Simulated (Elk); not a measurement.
## Several settings converged on HfN (I4mm, 2 atoms in the cell)

```xyz
2
Lattice="0.0000 2.2487 2.2487 2.2487 0.0000 2.2487 2.2487 2.2487 0.0000" Properties=species:S:1:pos:R:3 pbc="T T T"
Hf     0.0000     0.0000     0.0500
N      2.2487     2.2487     2.2487
```

Base method: Elk 10.2.4 with PBEsol, all-electron FP-LAPW, Elk's shipped species files, default APW+lo basis.

Base settings: xctype = 22; rgkmax = 7; stype = 3; swidth = 0.00367493 Ha; ngridk = 5 5 5; rmtscf = 0.84.

**The setting gmaxvr**

The mesh stays at the base's, so the ladder's end is converged at best in this setting alone.

Only quantities that move along the ladder and can be compared are tabulated.

```csv
gmaxvr,free energy less the last step's (meV/atom)
8 1/bohr,-7.45
10 1/bohr,-3.60
12 1/bohr,-2.43
14 1/bohr,-2.22
16 1/bohr,-1.81
20 1/bohr,-0.68
24 1/bohr,0.00
```

State of the free energy at the end of the ladder: still drifting one way, by 1.8 meV/atom over the last two steps, so the last step is no safe reference.

Two neighbours can agree and both be off: 12 1/bohr and 14 1/bohr differ by 0.21 meV/atom in the free energy, yet lie about 2.2 meV/atom from the last step.

**The setting lmaxo**

The mesh stays at the base's, so the ladder's end is converged at best in this setting alone.

Only quantities that move along the ladder and can be compared are tabulated.

| lmaxo | free energy less the last step's (meV/atom) |
|---|---|
| 3 | 26.79 |
| 4 | 3.24 |
| 5 | 0.39 |
| 7 | -1.44 |
| 8 | 0.00 |

Coarsest lmaxo that holds the free energy within 5 meV/atom of the last step, with all finer ones: 4; the step before is off by 27 meV/atom.

On the base run: the starting cell has typed, rounded lattice constants, without a prior relaxation at this level. Its lattice was rescaled by up to half a per cent. One atom was moved a little off its site on purpose. Values depend on the basis (sphere radii, cutoffs, local orbitals), which need not be converged. Without a gap this mesh is coarse (it stands for a supercell whose shortest vector is 16 Å).
